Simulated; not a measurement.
# How far to go with the k-point mesh at a smearing width of 0.05 eV: CuZn (P4mm, 2 atoms in the cell)

```yaml
crystal:
  lattice:
    - [2.94115, 0.00000, 0.00000]
    - [0.00000, 2.94115, 0.00000]
    - [0.00000, 0.00000, 2.94115]
  atoms:
    - { symbol: Zn, position: [0.50000, 0.50000, 0.51700] }
    - { symbol: Cu, position: [0.00000, 0.00000, 0.00000] }
```

Level of theory: PBE (plane waves, PAW).

Base settings: basis.ecutwfc = 420 eV; kpoints.mp_grid.grid = 11 11 11; hamiltonian.xc = pbe; hamiltonian.pseudopotentials = {kind: paw} (the program's default PAW files); scf.occupations.method = gaussian; scf.occupations.width = 0.1 eV.

In this ladder: scf.occupations.width = 0.05 eV.

The second cell is the first with its lattice scaled by 0.98.

Only quantities that move along the ladder and can be compared are tabulated.

The count of work is k-points × plane waves × bands × iterations; it is no time. 

The starting cell has typed, rounded lattice constants, without a prior relaxation at this level. Its lattice was rescaled by up to half a per cent. One atom was moved a little off its site on purpose. Spin polarisation is off. The program's pressure includes its estimate of the finite-basis (Pulay) stress.

| kpoints.mp_grid.grid | free energy less the last step's (meV/atom) | energy of the compressed cell less the first (meV/atom) | pressure (GPa) | largest difference of a force vector from the last step's (eV/Å) | count of work / last |
|---|---|---|---|---|---|
| 4 4 4 | -24.12 | 29.57 | 2.04 | 0.021 | 0.012 |
| 5 5 5 | -3.81 | 37.65 | 3.71 | 0.001 | 0.012 |
| 6 6 6 | 41.25 | 36.23 | 3.63 | 0.024 | 0.027 |
| 7 7 7 | -8.79 | 33.26 | 2.83 | 0.007 | 0.027 |
| 8 8 8 | -5.22 | 35.58 | 3.33 | 0.001 | 0.051 |
| 10 10 10 | 2.29 | 33.99 | 2.99 | 0.002 | 0.086 |
| 12 12 12 | 1.13 | 34.54 | 3.12 | 0.010 | 0.13 |
| 15 15 15 | -1.39 | 33.86 | 2.98 | 0.000 | 0.20 |
| 18 18 18 | -0.91 | 34.20 | 3.05 | 0.001 | 0.37 |
| 22 22 22 | -0.56 | 33.84 | 2.98 | 0.003 | 0.64 |
| 26 26 26 | 0.00 | 33.68 | 2.96 | 0.000 | 1.0 |

Coarsest kpoints.mp_grid.grid that holds the free energy within 2 meV/atom of the last step, with all finer ones: 12 12 12, at 0.13 of the last step's count of work; the step before is off by 2.3 meV/atom.

Coarsest kpoints.mp_grid.grid that holds the pressure within 0.5 GPa of the last step, with all finer ones: 7 7 7, at 0.027 of the last step's count of work; the step before is off by 0.68 GPa.

Coarsest kpoints.mp_grid.grid that holds the forces within 0.005 eV/Å: not settled: the last two steps still differ by 0.003 eV/Å, over half the tolerance, so the ladder does not show it.

The energy difference between the two cells stays within 1 meV/atom of the last step's from 10 10 10 on, the total only from 18 18 18 on: much of the error is common to both cells and cancels.

Keys are those of the program.
